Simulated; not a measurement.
Results of PBEsol-D3(BJ) (PAW) for cubic perovskite CsCaF₃.

Settings: plane-wave cutoff 520 eV, 8×8×8 k mesh, Fermi–Dirac smearing 0.01 eV, scalar-relativistic PAW data made under PBE.

Cell (relaxed at this level):

```
CELL_PARAMETERS angstrom
      4.45310     0.00000     0.00000
      0.00000     4.45310     0.00000
      0.00000     0.00000     4.45310
ATOMIC_POSITIONS crystal
  Cs 0.00000 0.00000 0.00000
  Ca 0.50000 0.50000 0.50000
  F  0.50000 0.00000 0.50000
  F  0.00000 0.50000 0.50000
  F  0.50000 0.50000 0.00000
```

Q: What does this level give for the bulk modulus, band gap and pressure derivative B′ of the bulk modulus?

A: 
- bulk modulus = 57.3 GPa
- band gap = 7.27 eV
- pressure derivative B′ of the bulk modulus = 4.9

Measured, for comparison: bulk modulus 50.9 GPa (room temperature, not corrected to a static lattice; as tabulated in Vaitheeswaran et al. (2016), arXiv:1609.00541). Computed (rounded) less measured: bulk modulus +13 %.

Note: the relaxation could not lower the start's symmetry, so the cell can be a saddle point above a distorted one.

Spin–orbit coupling is not included.

Computed values are for the static lattice.

It cost about 80 core-seconds (a rough figure) of CPU time.
